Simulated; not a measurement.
Amorphous gallium oxide (Ga28O42), 70 atoms at 4.79 g/cm³, one PBE-relaxed geometry, zone centre. Methods: PBE, scalar-relativistic without spin-orbit coupling; r2SCAN, scalar-relativistic without spin-orbit coupling. Plane waves to 420 eV (r2SCAN 500 eV). At PBE the levels at the filled edge of the gap are localised (band-tail or defect states). All rungs ran without spin polarisation.

The cell was made by melting and quenching with the CHGNet potential and then relaxed with DFT. O atoms were pushed apart under 1.9 Å during the dynamics, to hinder bonds among them. The hot cell started wider than the set density and was brought back towards it in steps. It is the lowest in DFT energy of 2 quenches. It is a model cell: composition and starting density were chosen by hand, and all elements were melted together. No dispersion term was used. A short ab initio anneal came between quench and relaxation. Its density started from a set value of 4.73 and ended at 4.79 g/cm³. The quench (nominally 350 K/ps over its main leg) was far faster than any real one, so the model tends to hold more defects than a real film. One small periodic cell is one sample of the glass; other quenches scatter about these values. Volume and shape were free in the relaxation.

The relaxation ran on the zone centre alone. At PBE the level gap is 1.75 eV on a 2×2×2 Γ-centred mesh, and the spacing at the zone centre alone 1.74 eV.

Task: What zone-centre spacing does r2SCAN give, roughly?

Result: 2.28 eV (+0.54 eV against PBE).

The highest filled and the lowest empty state spread over these numbers of atoms (participation numbers): PBE: 6.0 and 64.8; r2SCAN: 5.9 and 64.3.
